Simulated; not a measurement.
H on the 1x1 (101) surface of tetragonal ZrO2 (a metastable polymorph) (cut with top plane O), one in a 2x1 cell, energies for each (46.4 Å²). Energies are against ½ H2(g), without zero-point or thermal terms; each row is named by its start (#2, #3: further inequivalent places of a kind).

The numbers are results of PBE (plane waves to 420 eV, PAW), not measurements.

Set-up: 37 atoms, 7.6 Å thick at the start under the adsorbate (thin: gaps and levels are the slab's own); mesh 3x3x1; 0.01 eV smearing; dipole correction on; 16 atoms held, the rest relaxed; each run with such symmetry as its start has; spin-polarised, no spin-orbit, no U, no dispersion correction.

A negative adsorption energy means that the adsorbate is more stable on the surface than in its reference. Starts that drift may end in the same place. Heights count from the host atoms within 0.3 Å of the top one. Moments of ungapped slabs depend on the mesh.

| starting site | E_ads (eV) | height (Å) | nearest host atom (Å) | bonded to | change of the vacuum step (eV) | lateral drift (Å) | moment (μB) |
|---|---|---|---|---|---|---|---|
| top O | 0.94 | 0.97 | O 0.97 | O | -0.92 | 0.2 | 1.0 |
| top O #2 (the adsorbate broke or entered a bond of the host) | 1.25 | 0.94 | O 0.97 | O | -0.88 | 0.5 | 0.8 |
| top Zr | 2.19 | 1.43 | O 1.84 | Zr | 0.14 | 0.6 | 1.0 |
| over Zr at depth 1.0 Å | 2.14 | 1.33 | Zr 2.21 | Zr | 0.01 | 0.4 | 1.0 |
| over O at depth 1.5 Å (the adsorbate is not bonded to the surface) | 2.26 | 2.47 | O 3.18 | none within bonding distance | -0.02 | 0.0 | 1.0 |
| hollow beside Zr | 2.19 | 1.42 | O 1.84 | Zr | 0.13 | 0.9 | 1.0 |
| hollow O-O-O-Zr-Zr over O at depth 1.8 Å | 2.14 | 1.30 | Zr 2.21 | Zr | 0.02 | 1.5 | 1.0 |
| bridge O-Zr (span 2.0 Å) (the adsorbate broke or entered a bond of the host) | 1.10 | 0.80 | O 0.97 | O | -0.59 | 1.0 | 1.0 |
| bridge O-O (span 4.1 Å) | 0.94 | 0.97 | O 0.97 | O | -0.93 | 2.3 | 1.0 |
